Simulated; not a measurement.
Start from BeS in the zinc blende structure (space group F-43m, No. 216).

```yaml
crystal:
  lattice:
    - [0.00000, 2.43784, 2.43784]
    - [2.43784, 0.00000, 2.43784]
    - [2.43784, 2.43784, 0.00000]
  atoms:
    - { symbol: S, position: [0.75000, 0.75000, 0.75000] }
    - { symbol: Be, position: [0.00000, 0.00000, 0.00000] }
```

Cartesian axes are those of the cell as printed.

Levels (PAW, earlier PAW set): PBE (420 eV, no SOC); HSE06+SOC (420 eV, spin-orbit coupling included).

Its gap is 3.15 eV with PBE and 4.06 eV with HSE06+SOC.

Now apply this change: biaxial strain +1.23 %, plane normal [110], relaxed out of plane (Cartesian); in-plane vectors clamped, the third vector and the atoms free.

With PBE the gap becomes 3.09 eV.

Question: If the HSE06+SOC correction stayed the same, what would the HSE06+SOC gap be, and what does the HSE06+SOC run give?

Answer: A rigid correction of +0.91 eV gives 4.00 eV. The HSE06+SOC run gives 4.02 eV, so the two effects roughly add.

A biaxial case was relaxed in a doubled cell and then solved in the primitive one. Single points use the geometry relaxed with PBE. The hybrid gap comes from the SCF mesh plus the semilocal run's edge points and a few special points and is an upper bound. Differences between runs with and without spin-orbit coupling are approximate. Whether these cells are dynamically stable was not tested.
